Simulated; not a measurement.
Substrate model: C(100) 2x1 dimer surface, 2 rows of 3 dimers, 6 layers, bottom layer H-capped and fixed, every top atom capped by H; cell 10.1 x 7.5 Å; about 4 Å thick over the host's atoms, 24 atoms held. Level of theory: PBE-D3(BJ) (plane waves to 420 eV, PAW). k mesh 1 x 2 x 1. Some slab states were started with spin and the others were run without it. Slab thickness, cell and mesh are as stated and are not converged limits. Energies are static: no zero-point or thermal part. Each state was relaxed from one prepared geometry.

One CH3 a cell is brought to C(100)-2x1:H. Relaxed result near the molecule:

| atom | x (Å) | y (Å) | z (Å) |
|---|---|---|---|
| H(62) | 8.165 | 0.629 | 7.370 |
| H(63) | 5.672 | 0.632 | 7.372 |
| H(78) | 8.162 | 3.143 | 7.371 |
| H(79) | 5.675 | 3.140 | 7.373 |
| C(a0) | 6.615 | 2.274 | 9.900 |
| H(a1) | 5.614 | 1.926 | 10.141 |
| H(a2) | 6.827 | 3.338 | 9.876 |
| H(a3) | 7.399 | 1.558 | 9.672 |

Task: What is the adsorption energy against the free CH3 and the slab before, and how much of it is dispersion?

Result: -0.12 eV (negative: bound); the D3 term gives -0.12 eV of it, the free CH3 being spin-polarised. Its closest contacts to the rest of the cell: H(a3)...H(62) 2.60 Å, H(a2)...H(79) 2.76 Å, C(a0)...H(79) 2.83 Å.
